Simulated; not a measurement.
Wall time of one geometry of naphthalene (C₁₀H₈) on 1 x GB300 with 34 host threads. Gaussian bases, the program's default integral fits (for RI-MP2, def2-universal-jkfit and cc-pVTZ-RIFIT), an otherwise idle machine; small jobs can leave threads idle. Runs that failed, didn't converge or took under half a second are not listed.

```json
[
 {"level/basis": "RI-MP2/cc-pVTZ", "basis functions": "412", "asked for": "energy", "time": "1.2 s"},
 {"level/basis": "CCSD(T)/cc-pVDZ", "basis functions": "180", "asked for": "energy", "time": "1.6 s"},
 {"level/basis": "PBE/def2-TZVPD", "basis functions": "442", "asked for": "energy and forces", "time": "2.1 s"},
 {"level/basis": "PBE0/def2-TZVPD", "basis functions": "442", "asked for": "energy and forces", "time": "2.8 s"},
 {"level/basis": "r2SCAN/def2-TZVPD", "basis functions": "442", "asked for": "energy and forces", "time": "3.6 s"},
 {"level/basis": "wB97M-V/def2-TZVPD", "basis functions": "442", "asked for": "energy and forces", "time": "7.0 s"}
]
```
